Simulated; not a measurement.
# BN, response to strain

The reference is BN in the wurtzite structure (space group P6_3mc, No. 186; a = 2.5410 Å, c = 4.2033 Å). Axes: x lies along a and z along c of the hexagonal cell.

Strains are applied to the cell and any free atomic positions relax.

The values are results of PBEsol, scalar-relativistic without spin-orbit coupling, not measurements.

Notes on the quantities. energy relative to the base: free energy F.

```json
[
 {"variant": "base", "gap character": "–", "energy relative to the base": "0 meV/atom", "band gap": "4.96 eV", "electron mass": "0.30 mₑ along c, 0.50 mₑ across (at K)", "hole mass": "–"},
 {"variant": "uniaxial strain ε_xx = −3.00 %", "gap character": "indirect, Γ → C₀", "energy relative to the base": "+17 meV/atom", "band gap": "4.66 eV", "electron mass": "0.30 mₑ along z, 0.49 mₑ across (off the base's special points)", "hole mass": "0.34 mₑ along x, 1.4 mₑ across (at Γ)"},
 {"variant": "uniaxial strain ε_xx = −2.40 %", "gap character": "indirect, Γ → Σ₀", "energy relative to the base": "+11 meV/atom", "band gap": "4.73 eV", "electron mass": "0.30 mₑ along z, 0.49 mₑ across (off the base's special points)", "hole mass": "0.34 mₑ along x, 1.3 mₑ across (at Γ)"},
 {"variant": "uniaxial strain ε_xx = −1.80 %", "gap character": "indirect, Γ → Σ₀", "energy relative to the base": "+5.9 meV/atom", "band gap": "4.79 eV", "electron mass": "0.30 mₑ along z, 0.49 mₑ across (off the base's special points)", "hole mass": "–"},
 {"variant": "uniaxial strain ε_xx = −1.20 %", "gap character": "indirect, Γ → Σ₀", "energy relative to the base": "+2.6 meV/atom", "band gap": "4.85 eV", "electron mass": "0.30 mₑ along z, 0.49 mₑ across (off the base's special points)", "hole mass": "0.35 mₑ along x, 1.3 mₑ across (at Γ)"},
 {"variant": "uniaxial strain ε_xx = −0.60 %", "gap character": "indirect, Γ → C₀", "energy relative to the base": "+0.6 meV/atom", "band gap": "4.91 eV", "electron mass": "0.30 mₑ along z, 0.50 mₑ across (at K)", "hole mass": "0.35 mₑ along x, 1.4 mₑ along y, 1.3 mₑ along z (at Γ)"}
]
```

Effective masses come from finite differences of ±0.01 Å⁻¹. No phonon test of stability was made. Labels are those of the standard path for the cell's own space group.
